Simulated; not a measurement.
End structure of F on the (100) surface of silicon (p(2x2) alternately buckled dimers; a constructed slab, bottom: monofluoride dimers), one in a cell of 60 Å², started at the site 'bridge Si-Si (span 2.2 Å)':

```xyz
37
Lattice="7.7357 0.0000 0.0000 0.0000 7.7357 0.0000 0.0000 0.0000 30.5000" Properties=species:S:1:pos:R:3 pbc="T T T"
Si     2.6476     0.0000    11.3556
Si     5.1120     0.0000    11.3478
Si     2.6367     3.8679    11.3526
Si     5.1005     3.8679    11.3491
Si     1.9339     1.9339    12.5341
Si     5.8018     1.9339    12.5341
Si     1.9339     5.8018    12.5341
Si     5.8018     5.8018    12.5341
Si     0.0000     1.9339    13.9016
Si     3.8679     1.9339    13.9016
Si     0.0000     5.8018    13.9016
Si     3.8679     5.8018    13.9016
Si    -0.0438     0.0000    15.2617
Si     3.8963     0.0000    15.2649
Si    -0.0155     3.8679    15.2687
Si     3.8854     3.8679    15.2843
Si     1.9292     0.0000    16.5319
Si     5.7870     0.0000    16.7129
Si     1.9328     3.8679    16.6031
Si     5.8082     3.8679    16.6909
Si     1.9448     1.8954    17.8947
Si     5.8018     1.9457    18.0968
Si     1.9448     5.8403    17.8947
Si     5.8018     5.7900    18.0968
Si     0.0752     1.8970    19.3718
Si     3.7921     2.0128    19.3733
Si     0.0752     5.8387    19.3718
Si     3.7921     5.7229    19.3733
Si     0.8057     0.0000    20.5598
Si     3.1642     0.0000    20.3354
Si     1.0986     3.8679    20.0385
Si     3.2972     3.8679    20.8009
F      2.1340     0.0000     9.8194
F      5.6022     0.0000     9.8037
F      2.1186     3.8679     9.8182
F      5.5914     3.8679     9.8049
F      0.3007     0.0000    22.1065
```

Slab: 37 atoms, 11.1 Å thick at the start with caps and adatoms under the adsorbate (thin: gaps and levels are the slab's own); k 3x3x1, smearing 0.01 eV, dipole-corrected; single point; on the structure that PBE left under its start's symmetry; spin-polarised, ending with about 1.0 μB a cell; orders that need a larger cell were not tried, no spin-orbit, no U, no dispersion correction. The program's check for a lower electronic state was not made. At the end it is bonded to Si. In PBE it is, or lies within 0.03 eV of, the lowest of the starts that converged; the order may differ at this level.

A negative adsorption energy means that the adsorbate is more stable on the surface than in its reference.

### Question
Estimate the change of the step from the bottom to the top vacuum level, against the clean slab that r2SCAN, at the PBE geometry and the start's symmetry returns for this input.

### Answer
0.30 eV

### Question
What adsorption energy against ½ F2(g) at the same level does r2SCAN, at the PBE geometry and the start's symmetry give?

### Answer
-457 kJ/mol
